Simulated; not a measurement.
The complex Ir vacancy + O interstitial in fcc Ir (the Ir site; off centre in the vacancy) and its isolated parts, neutral cells.

Calculation: PBE, PAW (plane waves to 420 eV). Set-up: 32-site cell; 6×6×6 shifted k-points; no spin–orbit coupling; finite-size errors of tenths of an eV; the relaxation kept the symmetry of the starting site.

```tsv
defect	charge	E_f, elements as references (eV)
Ir vacancy	0	1.58
O interstitial	0	4.88
Ir vacancy + O interstitial	0	2.52
```

Binding energy, the parts less the complex: 1.58 + 4.88 − (2.52) = 3.94 eV, bound.
